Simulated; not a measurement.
Band-edge transport in semiconductors and insulators: KNbO$_{3}$ (P4mm) under several functionals (unnamed code without spin-orbit coupling). The PBE cell:

KNbO₃ has the tetragonal space group P4mm (No. 99), Pearson symbol tP5. Lattice parameters: a = b = 3.9923 Å, c = 4.2250 Å, α = β = γ = 90.00°. K on 1b is surrounded by 8 O at 2.802–2.830 Å and 4 O at 3.014 Å. Nb on 1a sees 1 O at 1.833 Å and 4 O at 2.008 Å and 1 O at 2.392 Å (octahedral). O1 on 2c sees 2 Nb at 2.008 Å and 2 K at 2.802 Å and 2 K at 3.014 Å (octahedral). O2 on 1a sees 1 Nb at 1.833 Å and 1 Nb at 2.392 Å and 4 K at 2.830 Å (octahedral). (Neighbours: up to the widest gap in distance over summed covalent radii, below 1.35, at either atom; cation-cation and far metal-metal contacts left out.)

| Functional | cell relaxed with | volume (Å³/atom) | band gap | electron conductivity mass | Seebeck coefficient, n-type 1e19 cm⁻³ |
|---|---|---|---|---|---|
| PBE | PBE | 13.47 | 1.60 eV | 0.44 mₑ | -296 μV/K |
| PBEsol | PBEsol | 12.82 | 1.57 eV | 0.41 mₑ | -282 μV/K |

For the band gap, PBE gives 1.60 eV and PBEsol 1.57 eV: the two agree within 2 %.

The PBE and PBEsol rows stand on cells whose volumes differ by 5.1 %, so the difference holds the effect of the cell as well as that of the functional.

Masses are for dilute carriers at 300 K, harmonic means over directions unless an axis is named. Seebeck coefficients are means over directions for the stated density at 300 K, with one relaxation time for all states and whether or not that doping can be reached. Spin-orbit coupling is left out. The tetragonal phase is KNbO₃'s form well above room temperature; at 300 K the crystal is orthorhombic, so these values describe the tetragonal structure held fixed.
